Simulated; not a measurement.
Surface: Si(100) 2x1 dimer surface, one row of 4 dimers, 5 layers, bottom layer H-capped and fixed, every top atom capped by H; cell 7.7 x 15.3 Å; one H replaced by OH; about 5 Å thick over the host's atoms, 24 atoms held; the lower dihydride is canted and the layers over it are shifted sideways by a few tenths of an Å, alike in all states. Method: PBE-D3(BJ) (plane waves to 420 eV, PAW). Sampling: 2x1x1 k points. The slab states were run without spin polarisation. Results hold for this slab, coverage and mesh. Energies are static: no zero-point or thermal part. Each state was relaxed from one prepared geometry.

End state of this step: TMA exchanges a ligand with a surface O-H group and alkane forms. Atoms near the product:

```csv
atom,x (Å),y (Å),z (Å)
Si(32),1.689,8.308,7.615
Si(34),4.123,8.310,7.629
H(60),1.103,8.292,9.008
O(63),4.812,8.288,9.110
H(64),3.132,8.266,11.052
Al(a0),-1.543,8.297,10.228
C(a1),2.998,8.315,12.138
H(a2),2.409,7.455,12.473
H(a3),3.973,8.297,12.642
H(a4),2.478,9.243,12.400
C(a5),-0.925,10.056,10.807
H(a6),-1.727,10.603,11.327
H(a7),-0.059,9.998,11.481
H(a8),-0.635,10.672,9.942
C(a9),-0.922,6.547,10.827
H(a10),-0.066,6.614,11.512
H(a11),-1.728,5.997,11.338
H(a12),-0.616,5.928,9.970
```

Task: What energy does it take to move CH4 into the gas, one a cell, with the surface relaxed behind it, and what are its closest contacts before it leaves?

Result: 0.16 eV. Its closest contacts to the rest of the cell: H(64)...O(63) 2.57 Å, H(a2)...H(a10) 2.78 Å, H(a4)...H(a7) 2.80 Å.

Here TMA is trimethylaluminium monomer, Al(CH3)3.
